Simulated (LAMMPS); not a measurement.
LAMMPS 22 Jul 2025, classical MD, ReaxFF (ffield.reax.ZnOH): ZnO, 13824 atoms.

task: MD, nve
potential: ReaxFF, ffield.reax.ZnOH
copies of the repeat unit: 12×12×12
shape (slab and sphere leave vacuum in the box): bulk
temperature: 800 K
steps: 150
timestep: 0.25 fs
thermo: 100
tolerance of fix qeq/reaxff: 1e-06
newton: on (default)
atom_modify sort (bins of 2 Å where set): 1000 (default)
comm_style: brick (default)
box: 39.0 × 67.5 × 62.5 Å
start: generated wurtzite lattice, warmed in an untimed run
compared values: energy and forces of the first step, drift over the run

Machine: one whole node, Arm Neoverse V2, 96 cores on 1 socket, no SMT, 1 L3 cache group.

Times are wall-clock medians of two to five runs, from launch to exit, with nothing else on the machine. Unless noted, each process is bound to its own block of adjacent cores. The times hold for this build (PyPI wheel: MPICH, OPENMP and OPT packages). Scratch files lie in a memory file system. A preparatory run goes ahead and isn't timed.

All on 32 ranks. The candidates, on 32 cores each, agree within 1.0 meV/atom in energy, 10 meV/Å in forces on 48 atoms, 0.20 meV an atom in drift of the total energy:
A. skin = 0.5 Å, neigh_modify = every 1 delay 0 check yes
B. skin = 2 Å, neigh_modify = every 1 delay 0 check yes
C. skin = 1 Å, neigh_modify = every 1 delay 0 check yes
D. skin = 3 Å, neigh_modify = every 1 delay 0 check yes
E. skin = 2 Å, neigh_modify = every 1 delay 0 check no
F. skin = 2 Å, neigh_modify = every 1 delay 10 check yes
G. skin = 0.2 Å, neigh_modify = every 1 delay 0 check yes

Which would you take for the shortest time to solution?

G and A and C, at 7.4 s to 7.9 s, level within 8 % or the scatter of repeats. At the other end E takes 1.7× as long.

```json
[
 {"candidate": "G", "wall time": "7.4 s", "repeats": "3 runs within 1 %", "neighbour list builds": "10"},
 {"candidate": "A", "wall time": "7.7 s", "repeats": "3 runs within 1 %", "neighbour list builds": "4"},
 {"candidate": "C", "wall time": "7.9 s", "repeats": "3 runs within 1 %", "neighbour list builds": "1"},
 {"candidate": "B", "wall time": "8.7 s", "repeats": "3 runs within 1 %", "neighbour list builds": "0"},
 {"candidate": "F", "wall time": "8.7 s", "repeats": "2 runs within 1 %", "neighbour list builds": "0"},
 {"candidate": "D", "wall time": "9.4 s", "repeats": "2 runs within 1 %", "neighbour list builds": "0"},
 {"candidate": "E", "wall time": "12 s", "repeats": "2 runs within 1 %", "neighbour list builds": "150"}
]
```

From the slowest to the fastest: List entries an atom go from 492 to 291, Neigh from 3.7 to 0.13 s and Pair from 6.3 to 5.1 s.
